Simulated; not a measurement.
Take SrTiO3 in the cubic perovskite structure (space group Pm-3m, No. 221; a = 3.8542 Å) as the base. Axes: x, y, z lie along the cube axes.

Level of theory: LDA, no SOC.

Strains are applied to the cell and any free atomic positions relax; under biaxial strain the out-of-plane vector relaxes too.

One change was made to it. Results:

```csv
quantity,base,after
electron mass,–,"0.64 mₑ out of plane, 0.48 mₑ in plane (at Γ)"
smallest direct gap,2.17 eV,2.06 eV
```

### Question
Which of these changes matches the shifts?
(A) biaxial strain +0.50 %, plane normal [111], relaxed out of plane
(B) biaxial strain +2.50 %, plane normal [111], relaxed out of plane
(C) biaxial strain +1.00 %, plane normal [111], relaxed out of plane
(D) biaxial strain +1.50 %, plane normal [111], relaxed out of plane

### Answer
C, biaxial strain +1.00 %, plane normal [111], relaxed out of plane. The size of the drop in the direct gap decides: from 2.17 eV unstrained, the gap falls to 2.06 eV at +1.00 % and to 1.90 eV at +2.50 %. The electron mass doesn't tell the strains apart: it is nearly the same in all four runs (0.62 to 0.64 mₑ out of plane, 0.48 mₑ in plane, at Γ).

Effective masses come from finite differences of ±0.01 Å⁻¹. Whether these cells are dynamically stable was not tested. All final runs are without spin polarisation. Many cubic perovskites are stable only at high temperature; tilts and polar distortions were not tested.
